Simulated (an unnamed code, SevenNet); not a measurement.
**How well does each level of theory give the volume per atom of LaBr3 (P6₃/m, No. 176)?**

Reference value: 30.98 Å³/atom (measured, temperature not stated, not corrected to a static lattice, from a published cell, pressure not stated; literature value).

| level (code) | value (Å³/atom) | difference (%) |
|---|---|---|
| SevenNet-0 | 32.29 | +4.2 |
| LDA (unnamed code) | 29.05 | -6.2 |
| PBE (unnamed code) | 32.33 | +4.4 |
| PBE+SOC (unnamed code) | 32.34 | +4.4 |
| PBEsol (unnamed code) | 30.25 | -2.4 |
| PBE-D4 (unnamed code) | 30.75 | -0.7 |
| r²SCAN-D4 (unnamed code) | 31.30 | +1.0 |

The levels aren't ranked against this reference (sources at odds).

The measured value isn't corrected to a static lattice, so vibrations enter the comparison. A static lattice is as a rule a little smaller than the measured one.  Cutoffs and k meshes differ between the levels. The unnamed code's density-functional and Hartree–Fock values are scalar-relativistic unless marked +SOC, with PAW data made under PBE.

Machine-learned potentials (SevenNet-0) are trained on DFT data: a solid inside that data is no test of them.

Differences are worked out from the printed values.

The unnamed code is a program for electronic structure.
